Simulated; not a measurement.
**Response to strain in ZrGe**

Take ZrGe (space group Pnma, No. 62; a = 7.109 Å, b = 3.941 Å, c = 5.426 Å; a cell from a computed database, its experimental status unchecked) as the base. Axes: x, y, z lie along a, b, c of the conventional cell.

Strains are applied to the cell and any free atomic positions relax; under biaxial strain the out-of-plane vector relaxes too; under stress the whole cell relaxes.

Levels (PAW, earlier PAW set): PBE (420 eV, no spin-orbit coupling); r2SCAN (500 eV, no spin-orbit coupling).

The base cell above is that of PBE; each level relaxes its own structures.

```json
[
 {"case": "biaxial strain −1.40 %, plane normal [001], relaxed out of plane", "shortest interatomic distance, PBE": "2.644 Å", "shortest interatomic distance, r2SCAN": "2.622 Å"},
 {"case": "biaxial strain −0.86 %, plane normal [001], relaxed out of plane", "shortest interatomic distance, PBE": "2.655 Å", "shortest interatomic distance, r2SCAN": "2.633 Å"},
 {"case": "biaxial strain −0.76 %, plane normal [001], relaxed out of plane", "shortest interatomic distance, PBE": "2.657 Å", "shortest interatomic distance, r2SCAN": "2.635 Å"},
 {"case": "biaxial strain +1.46 %, plane normal [001], relaxed out of plane", "shortest interatomic distance, PBE": "2.698 Å", "shortest interatomic distance, r2SCAN": "2.678 Å"},
 {"case": "uniaxial strain ε_xx = −0.58 %", "shortest interatomic distance, PBE": "2.668 Å", "shortest interatomic distance, r2SCAN": "2.647 Å"},
 {"case": "uniaxial strain ε_xx = +0.63 %", "shortest interatomic distance, PBE": "2.675 Å", "shortest interatomic distance, r2SCAN": "2.654 Å"},
 {"case": "uniaxial stress, 5 GPa tension along z", "shortest interatomic distance, PBE": "2.684 Å", "shortest interatomic distance, r2SCAN": "2.662 Å"},
 {"case": "tensor shear ε_yz = +3.98 %", "shortest interatomic distance, PBE": "2.564 Å", "shortest interatomic distance, r2SCAN": "2.541 Å"},
 {"case": "uniaxial stress, 1 GPa compression along z", "shortest interatomic distance, PBE": "2.669 Å", "shortest interatomic distance, r2SCAN": "2.648 Å"},
 {"case": "uniaxial stress, 0.5 GPa compression along z", "shortest interatomic distance, PBE": "2.670 Å", "shortest interatomic distance, r2SCAN": "2.649 Å"}
]
```

PBE lies above r2SCAN in every row, by 0.020 Å to 0.024 Å. They put the cases in the same order.

Without a gap, meshes like the base's 7×12×9 leave anisotropic stresses uncertain by several tenths of a GPa, and small strain energies with them. Beyond what the load breaks, stability against distortions was not tested. The final runs are not spin-polarised.
